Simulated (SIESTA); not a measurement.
A self-consistent single point of a (101) slab of Mn3Pt (cut from a parent of space group no. 221; 8 atoms in the cell) with SIESTA.

Level of theory: SIESTA with LDA PW92, numerical atomic orbitals DZP, PseudoDojo LDA standard norm-conserving potentials (rewritten from UPF to PSML).

```xyz
8
Lattice="3.8892 0.0000 0.0000 0.0000 5.5002 0.0000 0.0000 0.0000 20.1251" Properties=species:S:1:pos:R:3 pbc="T T T"
Mn     1.9446     2.0626     8.0000
Mn     0.0000     0.6875     9.3750
Mn     1.9446     4.8127     8.0000
Mn     1.9446     4.8127    10.7501
Mn     0.0000     3.4376    12.1251
Mn     1.9446     2.0626    10.7501
Pt     0.0000     3.4376     9.3750
Pt     0.0000     0.6875    12.1251
```
Moments meant for the start (each program seeds them in its own way; μB, in the order of the atoms Mn Mn Mn Mn Mn Mn Pt Pt): 4.0 4.0 4.0 4.0 4.0 4.0 0.0 0.0.

Reference input (self-consistent single point, DFT, LDA PW92, numerical atomic orbitals DZP, PseudoDojo LDA standard norm-conserving potentials (rewritten from UPF to PSML)): XC.functional = LDA; XC.authors = PW92; potentials = PseudoDojo LDA standard; PAO.BasisSize = DZP; PAO.EnergyShift = 0.01 Ry; MeshCutoff = 400 Ry; kgrid.MonkhorstPack = 6 4 1; OccupationFunction = FD; ElectronicTemperature = 0.1 eV; Spin = polarized; DM.InitSpin = [1 +4.00, 2 +4.00, 3 +4.00, 4 +4.00, 5 +4.00, 6 +4.00, 7 +0.00, 8 +0.00]; Slab.DipoleCorrection = vacuum. This run's input differs from it in these lines:

```diff
@@ -32,3 +32,3 @@
 PAO.EnergyShift              0.01 Ry
-MeshCutoff                   400 Ry
+MeshCutoff                   700 Ry
 %block kgrid.MonkhorstPack
```

Output (repeated stretches shortened):

```
        iscf     Eharris(eV)        E_KS(eV)     FreeEng(eV)     dDmax    Ef(eV) dHmax(eV)
   scf:    1   -24752.937941   -24820.133416   -24820.517807  1.349427 -1.676854 28.680011
     spin moment: {S} , |S| = {        0.0        0.0   20.73480 }    20.73480
Dipole moment in unit cell =      -0.0000      -0.0000     -17.7352 D
Electric field for dipole correction =     0.000000     0.000000     1.551987 eV/Ang/e
   scf:    2   -24816.118183   -24832.455116   -24832.860221  0.250681 -2.660342 24.441061
     spin moment: {S} , |S| = {        0.0        0.0   22.30090 }    22.30090
   [... lines left out ...]
Electric field for dipole correction =     0.000000     0.000000     0.037927 eV/Ang/e
   scf:   22   -24857.004041   -24857.004055   -24857.301812  0.000171 -3.437721  0.001430
     spin moment: {S} , |S| = {        0.0        0.0   24.27949 }    24.27949
Dipole moment in unit cell =      -0.0000      -0.0000      -0.4334 D
Electric field for dipole correction =     0.000000     0.000000     0.037929 eV/Ang/e
   scf:   23   -24857.004043   -24857.004049   -24857.301812  0.000051 -3.437746  0.000888
     spin moment: {S} , |S| = {        0.0        0.0   24.27954 }    24.27954
SCF Convergence by DM+H criterion
max |DM_out - DM_in|         :     0.0000512188
max |H_out - H_in|      (eV) :     0.0008877166
SCF cycle converged after 23 iterations

Using DM_out to compute the final energy and forces
Dipole moment in unit cell =      -0.0000      -0.0000      -0.4334 D
Electric field for dipole correction =     0.000000     0.000000     0.037929 eV/Ang/e

siesta: E_KS(eV) =           -24857.0040

siesta: E_KS - E_eggbox =    -24857.0040

siesta: Atomic forces (eV/Ang):
     1   -0.000000    0.161815    1.091311
     2    0.000000    0.001846    0.201036
     3    0.000000   -0.163675    1.090868
     4    0.000000    0.141603    0.335234
     5    0.000000    0.002581   -0.533035
     6   -0.000000   -0.144439    0.335146
     7    0.000000   -0.002245   -0.397002
     8    0.000000   -0.003527   -2.126419
   [... lines left out ...]
siesta: FreeEng =    -24857.301812
siesta: Cell volume =        430.504893 Ang**3
siesta:         -51.70418079        -39.98828972  kBar
   [... lines left out ...]
     4     0.050020   14.949980    3.741377  Mn
     5     0.265079   14.734921    4.303745  Mn
     6     0.050023   14.949977    3.741392  Mn
     7    -0.555719   18.555719    0.075531  Pt
     8    -0.228867   18.228867    0.334287  Pt
 Total    -0.000000               24.279539

siesta: Electric dipole (a.u.)  =   -0.000000   -0.000000   -0.170524
siesta: Electric dipole (Debye) =   -0.000000   -0.000000   -0.433428
```

The run converged in 23 iterations. Against the reference run the free energy stays essentially unchanged (within 1 meV/atom), the largest force goes from 2.112 to 2.126 eV/Å and the size of the net moment stays at 3.03 μB/atom.

The starting cell comes from a database of computed structures (which also holds hypothetical and non-ambient phases and stackings), without a prior relaxation at this level. The slab is cut from that crystal, and its faces are unrelaxed. The magnetic order is ferromagnetic, as set at the start, with all Mn moments parallel; bulk Mn3Pt is an antiferromagnet with a non-collinear ground state, which was not tried here, so the net moment is not that of the real material. Values carry the incompleteness of an atom-centred basis. Forces in this geometry exceed 1 eV/Å.

Cost on one core of a shared machine: roughly 4 min.
